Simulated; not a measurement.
A 64-atom cell of Ti vacancy + H interstitial in rock-salt TiN, charge 0, off equilibrium (a step of a relaxation). All values below come from PBE, PAW (plane waves to 420 eV). 4×4×4 shifted k-points, no spin polarisation. The relaxation began from host sites. No random moves were made, so the site's symmetry is held. Other starts of this defect can end lower.

```
64
Lattice="8.494 0.000 0.000 0.000 8.494 0.000 0.000 0.000 8.494" Properties=species:S:1:pos:R:3 pbc="T T T"
Ti     0.000     2.123     2.123
Ti     2.123     0.000     2.123
Ti     2.123     2.123     0.000
N      0.000     0.000     2.123
N      0.000     2.123     0.000
N      2.123     0.000     0.000
N      2.123     2.123     2.123
Ti     0.000     0.000     4.247
Ti     0.000     2.123     6.370
Ti     2.123     0.000     6.370
Ti     2.123     2.123     4.247
N      0.000     0.000     6.370
N      0.000     2.123     4.247
N      2.123     0.000     4.247
N      2.123     2.123     6.370
Ti     0.000     4.247     0.000
Ti     0.000     6.370     2.123
Ti     2.123     4.247     2.123
Ti     2.123     6.370     0.000
N      0.000     4.247     2.123
N      0.000     6.370     0.000
N      2.123     4.247     0.000
N      2.123     6.370     2.123
Ti     0.000     4.247     4.247
Ti     0.000     6.370     6.370
Ti     2.123     4.247     6.370
Ti     2.123     6.370     4.247
N      0.000     4.247     6.370
N      0.000     6.370     4.247
N      2.123     4.247     4.247
N      2.123     6.370     6.370
Ti     4.247     0.000     0.000
Ti     4.247     2.123     2.123
Ti     6.370     0.000     2.123
Ti     6.370     2.123     0.000
N      4.247     0.000     2.123
N      4.247     2.123     0.000
N      6.370     0.000     0.000
N      6.370     2.123     2.123
Ti     4.247     0.000     4.247
Ti     4.247     2.123     6.370
Ti     6.370     0.000     6.370
Ti     6.370     2.123     4.247
N      4.247     0.000     6.370
N      4.247     2.123     4.247
N      6.370     0.000     4.247
N      6.370     2.123     6.370
Ti     4.247     4.247     0.000
Ti     4.247     6.370     2.123
Ti     6.370     4.247     2.123
Ti     6.370     6.370     0.000
N      4.247     4.247     2.123
N      4.247     6.370     0.000
N      6.370     4.247     0.000
N      6.370     6.370     2.123
Ti     4.247     4.247     4.247
Ti     4.247     6.370     6.370
Ti     6.370     4.247     6.370
Ti     6.370     6.370     4.247
N      4.247     4.247     6.370
N      4.247     6.370     4.247
N      6.370     4.247     4.247
N      6.370     6.370     6.370
H      0.796     0.796     0.796
```

Task: Which atoms (counted from 1) feel the largest forces, and how much energy is released by the end of this relaxation?

Result: 
```tsv
atom	Fx	Fy	Fz	size (eV/Å)
Ti25	0.01	0.74	0.74	1.05
Ti42	0.74	0.01	0.74	1.05
Ti51	0.74	0.74	0.01	1.05
```
Relaxation lowers the energy by 0.44 eV.
